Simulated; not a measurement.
Starting structure for O on a N site (surface) in a 2x2 cell of the 1x1 (10-10) surface of wurtzite GaN (cut with top plane Ga + N).

Host crystal: wurtzite GaN, with a band gap (PBE, scalar-relativistic without spin-orbit coupling).

```yaml
crystal:
  lattice:
    - [6.43695, 0.00000, 0.00000]
    - [0.00000, 10.48619, 0.00000]
    - [0.00000, 0.00000, 28.50000]
  atoms:
    - { symbol: Ga, position: [0.25000, 0.51406, 0.34683] }
    - { symbol: Ga, position: [0.25000, 0.01406, 0.34683] }
    - { symbol: Ga, position: [0.75000, 0.51406, 0.34683] }
    - { symbol: Ga, position: [0.75000, 0.01406, 0.34683] }
    - { symbol: N, position: [0.25000, 0.18665, 0.33765] }
    - { symbol: N, position: [0.25000, 0.68665, 0.33765] }
    - { symbol: N, position: [0.75000, 0.18665, 0.33765] }
    - { symbol: N, position: [0.75000, 0.68665, 0.33765] }
    - { symbol: Ga, position: [0.00000, 0.24634, 0.36591] }
    - { symbol: Ga, position: [0.00000, 0.74634, 0.36591] }
    - { symbol: Ga, position: [0.50000, 0.24634, 0.36591] }
    - { symbol: Ga, position: [0.50000, 0.74634, 0.36591] }
    - { symbol: N, position: [0.00000, 0.43417, 0.36879] }
    - { symbol: N, position: [0.00000, 0.93417, 0.36879] }
    - { symbol: N, position: [0.50000, 0.43417, 0.36879] }
    - { symbol: N, position: [0.50000, 0.93417, 0.36879] }
    - { symbol: Ga, position: [0.00000, 0.50002, 0.43656] }
    - { symbol: Ga, position: [0.00000, 0.00002, 0.43656] }
    - { symbol: Ga, position: [0.50000, 0.50002, 0.43656] }
    - { symbol: Ga, position: [0.50000, 0.00002, 0.43656] }
    - { symbol: N, position: [0.00000, 0.18716, 0.43473] }
    - { symbol: N, position: [0.00000, 0.68716, 0.43473] }
    - { symbol: N, position: [0.50000, 0.18716, 0.43473] }
    - { symbol: N, position: [0.50000, 0.68716, 0.43473] }
    - { symbol: Ga, position: [0.25000, 0.24742, 0.46645] }
    - { symbol: Ga, position: [0.25000, 0.74742, 0.46645] }
    - { symbol: Ga, position: [0.75000, 0.24742, 0.46645] }
    - { symbol: Ga, position: [0.75000, 0.74742, 0.46645] }
    - { symbol: N, position: [0.25000, 0.43618, 0.46737] }
    - { symbol: N, position: [0.25000, 0.93618, 0.46737] }
    - { symbol: N, position: [0.75000, 0.43618, 0.46737] }
    - { symbol: N, position: [0.75000, 0.93618, 0.46737] }
    - { symbol: Ga, position: [0.25000, 0.49742, 0.53355] }
    - { symbol: Ga, position: [0.25000, 0.99742, 0.53355] }
    - { symbol: Ga, position: [0.75000, 0.49742, 0.53355] }
    - { symbol: Ga, position: [0.75000, 0.99742, 0.53355] }
    - { symbol: N, position: [0.25000, 0.18618, 0.53263] }
    - { symbol: N, position: [0.25000, 0.68618, 0.53263] }
    - { symbol: N, position: [0.75000, 0.18618, 0.53263] }
    - { symbol: N, position: [0.75000, 0.68618, 0.53263] }
    - { symbol: Ga, position: [0.00000, 0.25002, 0.56344] }
    - { symbol: Ga, position: [0.00000, 0.75002, 0.56344] }
    - { symbol: Ga, position: [0.50000, 0.25002, 0.56344] }
    - { symbol: Ga, position: [0.50000, 0.75002, 0.56344] }
    - { symbol: N, position: [0.00000, 0.43716, 0.56527] }
    - { symbol: N, position: [0.00000, 0.93716, 0.56527] }
    - { symbol: N, position: [0.50000, 0.43716, 0.56527] }
    - { symbol: N, position: [0.50000, 0.93716, 0.56527] }
    - { symbol: Ga, position: [0.00000, 0.49634, 0.63409] }
    - { symbol: Ga, position: [0.00000, 0.99634, 0.63409] }
    - { symbol: Ga, position: [0.50000, 0.49634, 0.63409] }
    - { symbol: Ga, position: [0.50000, 0.99634, 0.63409] }
    - { symbol: N, position: [0.00000, 0.18417, 0.63121] }
    - { symbol: N, position: [0.00000, 0.68417, 0.63121] }
    - { symbol: N, position: [0.50000, 0.18417, 0.63121] }
    - { symbol: N, position: [0.50000, 0.68417, 0.63121] }
    - { symbol: Ga, position: [0.25000, 0.26406, 0.65317] }
    - { symbol: Ga, position: [0.25000, 0.76406, 0.65317] }
    - { symbol: Ga, position: [0.75000, 0.26406, 0.65317] }
    - { symbol: Ga, position: [0.75000, 0.76406, 0.65317] }
    - { symbol: O, position: [0.25000, 0.43665, 0.66235] }
    - { symbol: N, position: [0.25000, 0.93665, 0.66235] }
    - { symbol: N, position: [0.75000, 0.43665, 0.66235] }
    - { symbol: N, position: [0.75000, 0.93665, 0.66235] }
```

Calculation: PBE (plane waves to 420 eV, PAW).

Model: 64-atom slab, 9.3 Å thick at the start (thin: gaps and levels are the slab's own), 3x2x1 mesh, Fermi-Dirac 0.01 eV, dipole correction, 16 atoms held, the rest relaxed; held to the start's symmetry, so lower structures may exist; spin-polarised, no spin-orbit, no U. Held atoms (counted from 1): 1, 2, 3, 4, 5, 6, 7, 8, 9, 10, 11, 12, 13, 14, 15, 16.

Task: Which atoms move most when this structure relaxes, how far, and what energy is gained?

Result: the energy falls by 0.63 eV. The run ends with a moment of 1.0 μB a cell. Moves over a fifth of the largest (Å, atoms counted from 1):

| atom | Δx | Δy | Δz |
|---|---|---|---|
| Ga57 | 0.00 | -0.17 | 0.41 |
| O61 | 0.00 | -0.03 | -0.16 |

Path of the relaxation:

```tsv
step	E − E_final (eV)
1	0.626
2	0.178
3	0.029
4	0.009
6	0.004
7	0.002
8	0.000
10	0.000
```
